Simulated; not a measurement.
The reference is GaP in the zinc blende structure (space group F-43m, No. 216; a = 5.506 Å). Axes: x, y, z lie along the cube axes.

All numbers come from DFT with PBE, PAW potentials and a 420 eV plane-wave cutoff, no SOC.

Base values:

The valence-band top at Γ is 0.00, 0.00, 0.00 eV and the band gap comes out as 1.58 eV.

Modification: compressive biaxial strain of 1.67 % in the plane normal to [111], as in epitaxy on a mismatched substrate; the out-of-plane cell vector and the atoms relax.

Problem. What does the calculation give for the valence-band top at Γ, energy relative to the base, band gap and ratio −ε⊥/ε∥ after the change?

Solution. The valence-band top at Γ (three highest levels, from the VBM) goes from 0.00, 0.00, 0.00 eV to 0.00, 0.00, -0.19 eV; the energy rises by 6.9 meV/atom; the band gap falls by 0.074 eV (1.58 eV → 1.50 eV); the ratio −ε⊥/ε∥ is 0.43.

Whether these cells are dynamically stable was not tested.
